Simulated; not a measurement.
Surface energy of the (11-20) surface of hexagonal WC in its 1x1 cell (cut with top plane C + W, bottom plane C + W), outermost plane spacing 1.46 Å in the ideal cut, worked from total energies, which count from the potentials' own zero.

Computed with PBE (plane waves to 420 eV, PAW).

Set-up: 16 atoms, C8W8, 10.2 Å thick at the start (thin: gaps and levels are the slab's own); mesh 13x8x1; 0.1 eV smearing; dipole correction on; all atoms relaxed; start symmetry kept, larger cells not searched; no spin, no spin-orbit, no U.

```
quantity                                             value
------------------------------------------  --------------
slab, C8W8                                  -85081.7167 eV
bulk cell, CW, on the slab's in-plane mesh  -10636.0594 eV
area of one face                                 14.408 Å²
```

Problem. What surface energy follows, as the mean over the slab's two faces?

Solution. the slab holds N = 8 bulk cells, so E(slab) − N·E(bulk) = 6.758 eV. Divided by 2A = 28.82 Å² this is 234.5 meV/Å², and with 1 eV/Å² = 16.02 J/m², γ = 3.76 J/m².
